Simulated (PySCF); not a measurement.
PySCF 2.14.0, HF/cc-pvdz, df: Al2(mu-NMe2)2(OMe)4 (C[O][Al]([O]C)[N](C)C.C[O][Al]([O]C)[N](C)C), 40 atoms. The geometry is a generated start, not checked to be a minimum at this level.

```
Quantity                      Result
-------------------  ---------------
task                          energy
method                            hf
basis                        cc-pvdz
two-electron scheme  density fitting
mf.init_guess        minao (default)
mf.DIIS              CDIIS (default)
mf.diis_space            8 (default)
mf.conv_tol          1e-09 (default)
basis functions                  352
```

On 4 threads, 1 BLAS thread. Build: conda-forge: OpenMP (GNU), OpenBLAS with its own threads, libcint, Libxc. Each setting ran once; only counts and results are compared.

Values of mol.max_memory tried: 8000 MB, 4000 MB, 2000 MB, 1000 MB, 500 MB, 300 MB, 200 MB.

### Question
Which of these memory settings still run, and by which path?

### Answer
It runs down to 200 MB, the lowest tried, with the same result. At 8000 MB: fitted integrals in memory. From 1000 MB down: fitted integrals in a file.

```tsv
mol.max_memory	path	peak memory
8000 MB	fitted integrals in memory	1.8 GiB
4000 MB	fitted integrals in memory	1.8 GiB
2000 MB	fitted integrals in memory	1.3 GiB
1000 MB	fitted integrals in a file	0.56 GiB
500 MB	fitted integrals in a file	0.35 GiB
300 MB	fitted integrals in a file	0.26 GiB
200 MB	fitted integrals in a file	0.22 GiB
```

Peak memory is the kernel's count for the largest process, libraries included and scratch files not. The peak passes the setting at 200 MB: it is no hard cap.
